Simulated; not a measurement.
Strongest site found for several adsorbates on hexagonal WC (0001) (W on top).

Method: PBE (plane waves to 420 eV, PAW).

Counted are starts at which the adsorbate stayed whole and on top. Thin slabs; no dispersion, zero-point or thermal terms; negative values mean binding.

| adsorbate, area an adsorbate | reference | bonded to | E_ads (eV) | shortest bond to the host (Å) |
|---|---|---|---|---|
| Cl, 7 Å² | ½ Cl2(g) | 3 W | -1.58 | [?] |
| H, 15 Å² | ½ H2(g) | 3 W | [?] | 1.97 |
| Al, 30 Å² | an atom of fcc Al | 3 W | [?] | 2.71 |
| H, 7 Å² | ½ H2(g) | 3 W | -0.67 | 2.00 |
| C, 30 Å² | an atom of graphite | 3 W | 0.28 | 2.03 |
| Cl, 30 Å² | ½ Cl2(g) | 3 W | -2.83 | 2.50 |
| Cl, 15 Å² | ½ Cl2(g) | 3 W | -2.38 | 2.49 |
| H, 30 Å² | ½ H2(g) | 3 W | -0.89 | 1.97 |
| N, 7 Å² | ½ N2(g) | 3 W | -1.12 | 2.00 |

Q: What belongs in the gaps?

A: 
- Cl, 7 Å², shortest bond to the host (Å): 2.54
- H, 15 Å², E_ads (eV): -0.77
- Al, 30 Å², E_ads (eV): 0.30
